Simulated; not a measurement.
Input and output of a self-consistent single point for TiSi2 (Fddd, 6 atoms in the cell) (unnamed code)

Method: PBE, PAW files (plane waves; the unnamed code).

The input file:

Unnamed-code input:
```yaml
# TiSi2
crystal:
  lattice:
    - [0.000000, 4.122044, 4.267589]
    - [2.392138, 0.000000, 4.267589]
    - [2.392138, 4.122044, 0.000000]
  atoms:
    - { symbol: Ti, position_ang: [2.392138, 4.122044, 4.267589] }
    - { symbol: Ti, position_ang: [3.588207, 6.183066, 6.401383] }
    - { symbol: Si, position_ang: [2.392138, 6.903847, 4.267589] }
    - { symbol: Si, position_ang: [2.392138, 1.340241, 4.267589] }
    - { symbol: Si, position_ang: [1.196069, 3.401263, 2.133795] }
    - { symbol: Si, position_ang: [1.196069, 0.720781, 2.133795] }
kpoints:
  mp_grid: { grid: [11, 11, 11] }
hamiltonian:
  xc: pbe
  pseudopotentials: { paw: { folder: ./paw }, kind: paw }
scf:
  occupations: { method: cold, width: 0.0073 Ry }
output:
  forces: true
  eigenvalues: true
  stress: true
```

Output (repeated stretches shortened):

```
WARN the atoms were moved onto the symmetric positions of the space group found under crystal.symmetry.tolerance 1.0e-5 (fractional …
WARN basis.ecutwfc = 420 eV, the default
Pseudopotentials: kind: paw
Pseudopotential: Ti, paw, valence charge 12
Pseudopotential: Si, paw, valence charge 4
Crystal: 6 atoms, lattice volume = 84.161 Å³
Basis set: ecut = 420 eV, 1625 PW (Γ), exchange–correlation on 80×72×64 points (8 copies of the dense FFT grid, shifted against one another)
Bands: 26, of which v1, the nominal top of the filled ones, is band 20 counted from 1 (19 counted from 0)
Symmetry: 8 space group operations
Space group: Fddd (ITA 70), of the structure as read, at distance tolerance 4.4e-5 Å
k-points: 216 of 1331
Initial density: superposition of atomic densities (chi_scale 0.1, normalization cell, long waves kept (reshape's long-wave potential 0.00 eV rms))
Initial wavefunctions: pseudopotential atomic-orbital guess
Eigensolver: davidson
Functional: x = pbe(κ = 0.804, μ = 0.2195149727645171), c = pbe(β = 0.06672455060314922)
SCF iter   1: F=—  HF=-7546.526728 eV  |F-HF|=—  |Δ(HF+E_count)|=         —  Δρ=3.67e-2  dr2=1.96e0  ethr=3.10e-3  ⟨swp⟩=6.3  Hψ=26443  notcnv=0
all-band conjugate gradients solve this SCF's bands
preconditioner: auto → Kerker (q_TF=auto, 2.410 Å⁻¹)
SCF iter   2: F=—  HF=-7546.144627 eV  |F-HF|=—  |Δ(HF+E_count)|=   3.82e-1  S|Δr|=    0.00e0  Δρ=2.27e-2  dr2=6.67e-1  ethr=3.10e-3  ⟨swp⟩=1.4  Hψ=7470  notcnv=0  defer=90
SCF iter   3: F=—  HF=-7545.923215 eV  |F-HF|=—  |Δ(HF+E_count)|=   2.21e-1  S|Δr|=    0.00e0  Δρ=2.93e-3  dr2=7.56e-3  ethr=1.67e-3  ⟨swp⟩=2.3  Hψ=8982  notcnv=0  defer=281
SCF iter   4: F=—  HF=-7545.921124 eV  |F-HF|=—  |Δ(HF+E_count)|=   2.09e-3  S|Δr|=    0.00e0  Δρ=7.84e-4  dr2=4.28e-4  ethr=1.89e-5  ⟨swp⟩=2.2  Hψ=8404  notcnv=0  defer=294
SCF iter   5: F=—  HF=-7545.921080 eV  |F-HF|=—  |Δ(HF+E_count)|=   4.44e-5  S|Δr|=    0.00e0  Δρ=1.53e-4  dr2=1.62e-5  ethr=1.07e-6  ⟨swp⟩=2.1  Hψ=6966  notcnv=0  defer=294
SCF iter   6: F=—  HF=-7545.921069 eV  |F-HF|=—  |Δ(HF+E_count)|=   1.07e-5  S|Δr|=    0.00e0  Δρ=2.70e-5  dr2=4.73e-7  ethr=4.04e-8  ⟨swp⟩=2.6  Hψ=8226  notcnv=0  defer=294
SCF iter   7: F=-7545.921069 eV  HF=-7545.921069 eV  |F-HF|=8.40e-9  |Δ(HF+E_count)|=   5.95e-8  S|Δr|=    0.00e0  Δρ=4.91e-6  dr2=1.69e-8  ethr=2.50e-10  ⟨swp⟩=9.9  Hψ=24840  notcnv=0
SCF 1 converged in 7 iterations: F = -7545.921069 eV  dr2 = 1.69e-8
SCF converged after 7 iterations
Stability not checked (fill_not_monotonic)
Free energy (F): -7545.921069 eV
Harris-Foulkes:  -7545.921069 eV  (|F-HF|=8.40e-9)
Internal energy: -7545.921688 eV  (E = F + TS)
E sigma→0 (E₀):  -7545.921275 eV
Entropy (-TS):   0.000619 eV (0.103 meV/atom)
Fermi energy:    12.540860 eV
--- Per-component energies (eV) ---
  E_band       = -217.245453
  E_kinetic    = 735.094455
  E_local      = -2135.792276  (includes V_loc(G=0)·N_el)
  E_nonlocal   = 210.844783
  E_hartree    = 908.579393
  E_xc         = -465.073961
  E_vxc        = -491.455156  (∫ρ·V_xc dr)
  E_paw        = -4130.000093  (= ΣΔE_a)
  E_vpaw       = -353.099044  (= ΣTr[D̂ρ^β])
  E_aug_tail   = -0.000017  (compensation charges beyond the density's cutoff)
  E_ewald      = -2669.573973
  E_smearing   = 0.000619  (= −TS)
  E_closure    = 0.000000  (closes the sum)
  Σ components = -7545.921069   (vs F -7545.921069, Δ=0.00e0)
--- Forces (eV/Å), atoms counted from 1 ---
  atom   1  Ti     0.00000000    -0.00000000     0.00000000
  atom   2  Ti    -0.00000000     0.00000000     0.00000000
  atom   3  Si     0.00000000    -0.01667246     0.00000000
  atom   4  Si    -0.00000000     0.01667246     0.00000000
  atom   5  Si    -0.00000000     0.01667246    -0.00000000
  atom   6  Si     0.00000000    -0.01667246     0.00000000
  max |Σ_I F_I| component: 0.00e0 eV/Å
--- Stress (GPa, compression-positive) ---
        1.635570       0.000000      -0.000000
        0.000000       1.003460       0.000000
       -0.000000       0.000000       2.046821
  P = ⅓ Tr σ = 1.5620 GPa (15.620 kbar)
  The stress holds the Pulay correction. Without it, at fixed plane waves, as pw.x and ABINIT print it: P = 1.5312 GPa
--- Band table (eV; the first three rows and the last of 216) ---
  k-point 0: bands = ["-43.6975", "-43.6693", "-20.0853", "-20.0802", "-19.9978", "-19.9830", "-19.9683", "-19.9602", "-0.0313", "5.8469", "6.7971", "7.1553", "7.5158", "8.7918", "8.8106", "10.0400", "10.2777", "10.4750", "10.7652", "11.1939", [...]
  k-point 1: bands = ["-43.6970", "-43.6697", "-20.0852", "-20.0796", "-20.0000", "-19.9831", "-19.9680", "-19.9601", "0.0556", "5.7242", "6.3798", "7.0726", "7.7898", "8.7658", "8.9873", "10.0022", "10.1973", "10.4408", "11.1094", "11.2194", [...]
  k-point 2: bands = ["-43.6958", "-43.6709", "-20.0865", "-20.0763", "-20.0065", "-19.9829", "-19.9672", "-19.9597", "0.3119", "5.4287", "5.6483", "7.0031", "7.8636", "8.6775", "9.4380", "9.6605", "10.5568", "10.6383", "11.3530", "11.4158", [...]
  k-point 215: bands = ["-43.6836", "-43.6830", "-20.0583", "-20.0543", "-20.0271", "-20.0220", "-19.9627", "-19.9611", "1.9413", "1.9540", "6.5672", "7.2365", "7.8662", "8.7167", "9.5182", "9.7768", "10.9520", "11.0214", "11.5385", "11.5754", [...]
```

The run converged in 7 iterations.

The starting cell comes from a database of computed structures (which also holds hypothetical and non-ambient phases and stackings), without a prior relaxation at this level. Its lattice was rescaled by a random factor within 2.5 % of one. Spin polarisation is off. The unnamed code's pressure includes its estimate of the finite-basis (Pulay) stress.
